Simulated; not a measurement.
System: spinel ZnAl2O4. Method: LDA (PAW).

Settings: plane-wave cutoff 520 eV, 8×8×8 k mesh, Fermi–Dirac smearing 0.01 eV, scalar-relativistic PAW data made under PBE.

The cell is scaled about its equilibrium volume:

Shape and atoms are relaxed at each volume.

```
V (Å³/atom)  P (GPa)  direct gap at Γ (eV)
-----------  -------  --------------------
8.797           9.69                 4.576
8.980           4.59                 4.416
9.163          -0.01                 4.260
9.347          -4.15                 4.108
9.530          -7.88                 3.961
```

A straight line through the gaps at Γ against ln V gives a volume deformation potential dE_g(Γ)/d ln V of -7.7 eV: the gap at Γ widens under compression.
